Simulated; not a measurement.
A periodic model of amorphous Hf₁₉O₃₆:

```
CELL_PARAMETERS angstrom
      8.97691    -0.01896    -0.00377
     -0.01896     8.99660    -0.00516
     -0.00377    -0.00516     9.00247
ATOMIC_POSITIONS crystal
  Hf 0.29627 0.90286 0.80767
  Hf 0.11264 0.60244 0.81489
  Hf 0.97056 0.01971 0.94438
  Hf 0.57690 0.04186 0.03411
  Hf 0.78124 0.54355 0.63574
  Hf 0.41474 0.47039 0.66300
  Hf 0.70848 0.67462 0.96681
  Hf 0.83115 0.81082 0.28687
  Hf 0.73873 0.19514 0.36366
  Hf 0.21229 0.86898 0.15501
  Hf 0.62109 0.18612 0.72249
  Hf 0.11015 0.59037 0.42251
  Hf 0.11583 0.95353 0.49402
  Hf 0.04030 0.25909 0.67690
  Hf 0.94138 0.42002 0.10064
  Hf 0.56101 0.84834 0.57981
  Hf 0.25472 0.27620 0.98731
  Hf 0.49315 0.58098 0.30497
  Hf 0.36679 0.21859 0.37987
  O  0.02091 0.24411 0.92509
  O  0.31288 0.31276 0.19273
  O  0.10788 0.80869 0.93222
  O  0.75478 0.11030 0.89061
  O  0.34185 0.90893 0.57608
  O  0.55545 0.58181 0.08886
  O  0.10345 0.75060 0.61130
  O  0.40409 0.88947 0.02528
  O  0.85320 0.64741 0.44886
  O  0.07643 0.02406 0.72508
  O  0.29286 0.67328 0.26853
  O  0.15436 0.19055 0.50345
  O  0.01746 0.48522 0.62601
  O  0.81765 0.28105 0.59518
  O  0.89286 0.00553 0.39543
  O  0.30931 0.46795 0.46032
  O  0.06311 0.79485 0.32315
  O  0.01943 0.43262 0.30143
  O  0.33635 0.66279 0.78172
  O  0.64657 0.05031 0.53706
  O  0.85240 0.62549 0.13661
  O  0.22683 0.37890 0.77095
  O  0.55220 0.61192 0.54107
  O  0.58201 0.36691 0.36370
  O  0.87543 0.54597 0.86280
  O  0.14034 0.49091 0.01375
  O  0.61646 0.42364 0.75592
  O  0.82605 0.23561 0.16598
  O  0.46487 0.21044 0.92775
  O  0.60727 0.79187 0.34289
  O  0.55810 0.10175 0.25128
  O  0.75503 0.88188 0.05651
  O  0.43623 0.24772 0.60404
  O  0.51960 0.96856 0.78483
  O  0.70704 0.74080 0.73843
  O  0.26187 0.01580 0.31294
```

Methods: PBE, scalar-relativistic without spin-orbit coupling; r2SCAN, scalar-relativistic without spin-orbit coupling; HSE06, scalar-relativistic without spin-orbit coupling. Neutral PBE cell, which sets geometry, pressure and energy: sampling: a 2×2×2 Γ-centred mesh; Fermi-Dirac width 0.02 eV; no spin polarisation. The usual formal charges leave 4 electrons over, so the level spacing at the Fermi energy parts defect or band states and needn't be the band gap. Exact exchange is cut at the faces of this 9 Å cell, which leaves hybrid gaps a finite-size error.

The cell was melted and quenched by ab initio molecular dynamics and then relaxed. The hot cell started wider than the set density and was brought back towards it in steps. It is a model cell: composition and starting density were chosen by hand, and all elements were melted together. No dispersion term was used. Its density started from a set value of 9.06 and ended at 9.06 g/cm³. The simulated quench (nominally 830 K/ps over its main leg) is rapid and tends to freeze in more defects than a deposited or slowly cooled glass has. Values belong to this one cell and scatter from quench to quench. The volume was held where the preparation left it and the shape relaxed.

Give the pressure, the energy against reference phases and the spacing of the highest filled and lowest empty levels.


The pressure on a 2×2×2 Γ-centred mesh is -2.35 GPa. The largest force and stress component on that mesh (the relaxation ran on the zone centre alone) is 0.22 eV/Å and 2.4 GPa and the energy relative to HfO2 (P2_1/c) + hcp Hf (lowest mix at this level among the phases computed, not always the ambient ones) comes out as 238 meV/atom. The level spacing at the Fermi energy on a 2×2×2 Γ-centred mesh (PBE) is 0.73 eV. The level spacing at the Fermi energy at the zone centre (PBE) is 0.84 eV and the level spacing at the Fermi energy at the zone centre (r2SCAN) is 0.99 eV. The level spacing at the Fermi energy at the zone centre (HSE06) is 1.49 eV and the distance between the nearest levels spread over more than a fifth of the atoms or a third of the atoms of their main element (six at least) (PBE, zone centre) is 0.84 eV.

At PBE and the zone centre, how localised are the states just below and above the Fermi level (participation number: the atoms over which a state spreads)?

The highest filled state is spread over 9.1 atoms' worth, largest on Hf3, with weights by element (charge in smoothed Voronoi cells) Hf 0.65, O 0.35. The lowest empty state is spread over 24.2 atoms' worth, largest on Hf2, with weights by element (charge in smoothed Voronoi cells) Hf 0.59, O 0.41.

Bonds are counted up to Hf-Hf 3.34 Å, Hf-O 2.62 Å, O-O 1.58 Å. Two cations that share two anions don't count as bonded, nor two that share one unless they lie closer than Hf-Hf 3.25 Å.

A PBE run started with 1 μB on atoms that lack a bond or may hold spare charge lost its moments; other starts weren't tried.
